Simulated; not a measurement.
Start of a relaxation of (Pb,Sn)Se alloy cell Pb5Sn3Se8 (rock salt start), prepared with a machine-learned potential:

```yaml
crystal:
  lattice:
    - [-0.00005, 6.15441, 6.15478]
    - [6.15492, -0.00006, 6.15479]
    - [6.15427, 6.15378, 0.00059]
  atoms:
    - { symbol: Sn, position: [0.99985, 0.99978, 0.99737] }
    - { symbol: Pb, position: [0.00300, 0.00120, 0.49978] }
    - { symbol: Pb, position: [0.00215, 0.50108, 0.00243] }
    - { symbol: Pb, position: [0.99777, 0.49982, 0.50172] }
    - { symbol: Sn, position: [0.49590, 0.99777, 0.99706] }
    - { symbol: Pb, position: [0.50197, 0.00050, 0.49522] }
    - { symbol: Sn, position: [0.50462, 0.50079, 0.00152] }
    - { symbol: Pb, position: [0.50020, 0.50077, 0.50370] }
    - { symbol: Se, position: [0.25043, 0.24964, 0.24857] }
    - { symbol: Se, position: [0.24683, 0.24587, 0.75057] }
    - { symbol: Se, position: [0.25154, 0.75043, 0.24368] }
    - { symbol: Se, position: [0.25319, 0.75120, 0.75351] }
    - { symbol: Se, position: [0.75128, 0.25167, 0.25069] }
    - { symbol: Se, position: [0.74580, 0.24738, 0.75625] }
    - { symbol: Se, position: [0.74716, 0.75126, 0.24431] }
    - { symbol: Se, position: [0.74947, 0.74952, 0.74931] }
```

Method: PBE (plane waves to 420 eV, PAW). No spin–orbit coupling. Its k-point mesh 4×4×4, Fermi–Dirac width 0.01 eV.

Held fixed: nothing of the cell; free forces relaxed under 0.03 eV/Å.

What does it relax into, and how much energy is released?

The energy falls by 0.029 eV, and the end has space group P1.

```yaml
crystal:
  lattice:
    - [0.00054, 6.15948, 6.16009]
    - [6.16146, -0.00094, 6.16157]
    - [6.16043, 6.15992, 0.00010]
  atoms:
    - { symbol: Sn, position: [0.00251, 0.99967, 0.99739] }
    - { symbol: Pb, position: [0.00033, 0.00189, 0.49876] }
    - { symbol: Pb, position: [0.99980, 0.50016, 0.00199] }
    - { symbol: Pb, position: [0.00061, 0.49931, 0.50119] }
    - { symbol: Sn, position: [0.49989, 0.99830, 0.00004] }
    - { symbol: Pb, position: [0.49987, 0.00050, 0.49922] }
    - { symbol: Sn, position: [0.50115, 0.50194, 0.99965] }
    - { symbol: Pb, position: [0.50210, 0.49970, 0.50011] }
    - { symbol: Se, position: [0.25342, 0.24921, 0.24539] }
    - { symbol: Se, position: [0.24922, 0.24262, 0.75563] }
    - { symbol: Se, position: [0.25400, 0.75270, 0.23967] }
    - { symbol: Se, position: [0.24911, 0.75114, 0.75540] }
    - { symbol: Se, position: [0.74905, 0.25122, 0.24437] }
    - { symbol: Se, position: [0.74865, 0.24730, 0.75585] }
    - { symbol: Se, position: [0.74904, 0.75377, 0.24466] }
    - { symbol: Se, position: [0.74240, 0.74927, 0.75635] }
```
